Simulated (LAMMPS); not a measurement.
An MD run on a symmetric tilt boundary about [001] in Cu (fcc), boundary plane (310).

Method: classical MD, pair style eam/alloy, file CuNi.eam.alloy; code LAMMPS.

Σ5, energy 0.89 J/m² at 0 K; heated in steps, 60 ps sampled at each, free outer surfaces; steps at which the grains lost their order are left out.

| T (K) | disordered width (Å) | disordered share in the grains |
|---|---|---|
| 679 | 1.7 | 0.00 |
| 951 | ___ | 0.00 |
| 1086 | ___ | 0.00 |

Problem. Complete the blanks.

Solution. 
- 1086, disordered width (Å): 4.7
- 951, disordered width (Å): 3.5
